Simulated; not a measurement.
CsSnI3, alloy series

Start from CsSnI₃ in the cubic perovskite structure (space group Pm-3m, No. 221; a = 6.130 Å).

The other end (x = 1) is CsSnTe₃ in the cubic perovskite structure (space group Pm-3m, No. 221; a hypothetical phase, not in the database extracts checked): 38.64 Å³/atom, gap zero; this end may not be an ambient phase.

Te replaces a fraction x of I; each row is one arrangement (x, atoms in the cell, starting space group or random), fully relaxed.

The values are results of plane-wave PAW DFT at the PBEsol level (unnamed code 420 eV), no SOC, not measurements.

Notes on the quantities. mixing energy: to 0.01 eV only: unlike meshes or grids; against an end that may be hypothetical; deviation of the volume from the linear: Vegard-type) interpolation.

```tsv
case	mixing energy	density	shortest interatomic distance	deviation of the volume from the linear
base	–	4.56 g/cm³	3.065 Å	–
x(Te) = 0.5, 10 atoms, Cmmm (arrangement A)	+0.03 eV/atom	5.06 g/cm³	2.845 Å	-1.8 %
x(Te) = 0.5, 10 atoms, Cmmm (arrangement B)	+0.02 eV/atom	5.07 g/cm³	2.861 Å	-2.1 %
x(Te) = 0.667, 10 atoms, Imma	+0.03 eV/atom	5.19 g/cm³	?	?
x(Te) = 0.833, 10 atoms, P4/mmm	+0.02 eV/atom	5.32 g/cm³	2.880 Å	?
```

**Question.** What belongs in the blanks?

**Answer.** 
- x(Te) = 0.667, 10 atoms, Imma, shortest interatomic distance: 2.871 Å
- x(Te) = 0.667, 10 atoms, Imma, deviation of the volume from the linear: -1.4 %
- x(Te) = 0.833, 10 atoms, P4/mmm, deviation of the volume from the linear: -0.7 %

These are small ordered cells, not random alloys; other orderings at the same x differ. With I present, leaving out spin-orbit coupling can change the band edges. Whether these cells are dynamically stable was not tested. All final runs are without spin polarisation. An odd electron count without spin: Cs2Sn2Te3I3, CsSnTe3 and Cs2Sn2Te5I. Many cubic perovskites are stable only at high temperature; tilts and polar distortions were not tested. The zero or small gap of CsSnI3 can change with the level of theory.
